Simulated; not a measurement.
## Nearest-neighbour hop of K vacancy in KCl (Fm-3m), charge state -1

Defect: K vacancy in KCl (Fm-3m), charge state -1. The numbers are results of PBE, PAW (plane waves to 420 eV), not measurements.

Settings: 64 host sites, the relaxed PBE lattice, the Γ point alone, smearing 0.01 eV, spin-restricted, no image-charge correction. No zero-point or tunnelling terms. The charge state is imposed; whether it is stable for some Fermi level was not computed. Forms of the defect that were not tried may lie lower.

Barriers: single points on a 2×2×2 k-point mesh shifted by half a step at the bands' geometries.

```
Route                                      Start site over the lowest site run (eV)  Hop (Å)  Forward barrier (eV)  Backward barrier (eV)                                         Neighbours at the start  Neighbours at the saddle                        Saddle order  Forward, on the band's own sampling (eV)
-----------------------------------------  ----------------------------------------  -------  --------------------  ---------------------  --------------------------------------------------------------  ------------------------  ----------------------------------  ----------------------------------------
a nearby K atom hops onto the vacant site                                      0.00     4.30                  0.65                   0.65  2 Cl at 3.13, Cl at 3.20, Cl at 3.21, Cl at 3.26, Cl at 3.27 Å            2 Cl at 2.85 Å  not checked, on a symmetry element                                      0.64
```

Paths come from nudged elastic bands with a climbing image.  A band can be held on a symmetry element, so unchecked saddle points there may be too high.
